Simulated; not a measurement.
## SiH4 on the (110) surface of silicon (H on every dangling bond; a constructed slab, bottom: 2 Si), one in a cell of 42 Å², started at the site 'hollow H-H-H'

Computed with PBE with D3(BJ) dispersion (plane waves to 420 eV, PAW).

Slab: 37 atoms, 12.1 Å thick at the start with caps and adatoms under the adsorbate (thin: gaps and levels are the slab's own); k 3x4x1, smearing 0.01 eV, dipole-corrected; 16 atoms held, the rest relaxed; no symmetry held; no spin, no spin-orbit, no U. At the end no host atom lies within bonding distance. In D3-corrected PBE it is, or lies within 0.03 eV of, the lowest of the starts that converged.

```json
{
 "adsorption energy against SiH4(g)": "-0.19 eV",
 "change_of_the_step_from_the_bottom_to_the_top_vacuum_level_against_the_clean_slab": "-0.019 eV",
 "energy_released_by_relaxation": "0.15 eV",
 "height of the binding atom over the mean of the host atoms within 0.3 Å of the top one": "2.636 Å",
 "nearest_host_atoms_of_the_binding_atom": "H at 3.28 Å, H at 3.31 Å, H at 3.31 Å",
 "largest_move_of_a_host_atom": "0.08 Å",
 "cost": "very roughly 8 core-minutes"
}
```

A negative adsorption energy means that the adsorbate is more stable on the surface than in its reference.
